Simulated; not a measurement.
Be2C (antifluorite type), cell Be64C32, begun in the crystal structure [in the run: it stayed crystalline; mean temperature 2150 K (target 2120 K)]; MD at a mean temperature of 2150 K and a mean pressure of 1.0 GPa, 2.7 ps sampled (in preparation the cell's shape was held), k-points: Γ only, no spin polarisation or spin-orbit coupling.

Prepared at the same level. The cell wasn't fully relaxed to the target pressure: the run's mean is 1.0 GPa. On the run's last frame a denser k-mesh moved the forces by 0.074 eV/Å rms, the static pressure by -0.42 GPa and the free energy by -29 meV/atom, which is about how far such values are converged. Warnings of the run: stress scf threshold loose, symmetry auto disabled.

Problem. Estimate the Be-C-Be angle; coordination of C (bonds up to Be-C 2.86 Å); first peak of g(C-C) that PBE returns for this input.

Solution. 
- Be-C-Be angle: mean 101°, spread 33°, most frequent near 70°
- coordination of C (bonds up to Be-C 2.86 Å): 7.99 (8-fold 97 %)
- first peak of g(C-C): 3.15 Å, height 4.8
